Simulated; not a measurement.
N on the 1x1 (100) surface of rock-salt TiN (cut with top plane N + Ti), one in a 1x1 cell, energies for each (9.0 Å²). Energies are against ½ N2(g), without zero-point or thermal terms; each row is named by its start.

All values below come from PBE (plane waves to 420 eV, PAW).

Slab: 9 atoms, 6.5 Å thick at the start under the adsorbate (thin: gaps and levels are the slab's own); k 10x10x1, smearing 0.1 eV, dipole-corrected; 4 atoms held, the rest relaxed; each run with such symmetry as its start has; spin in the two top-site runs only (hollow and bridge were run non-magnetic, marked –, so a moment there was not tried), no spin-orbit, no U, no dispersion correction.

A negative adsorption energy means that the adsorbate is more stable on the surface than in its reference. Heights count from the host atoms within 0.3 Å of the top one.

| starting site | E_ads (eV) | height (Å) | nearest host atom (Å) | bonded to | Δ work function (eV) | lateral drift (Å) | moment (μB) |
|---|---|---|---|---|---|---|---|
| top N (the adsorbate paired with a surface N atom) | 1.67 | 0.92 | N 1.38 | N + 4 Ti | 2.81 | 0.0 | 0.0 |
| top Ti | 3.46 | 1.75 | Ti 1.75 | Ti | (withheld) | 0.0 | 1.1 |
| hollow N-N-Ti-Ti | (withheld) | 1.18 | Ti 1.91 | 2 Ti | 4.86 | 0.0 | – |
| bridge N-Ti (span 2.1 Å) (the adsorbate paired with a surface N atom) | 1.38 | 1.16 | N 1.38 | N + 4 Ti | 3.22 | 0.6 | – |

**Question.** What belongs in the gaps?

**Answer.** 
- top Ti, Δ work function (eV): 5.72
- hollow N-N-Ti-Ti, E_ads (eV): 2.79
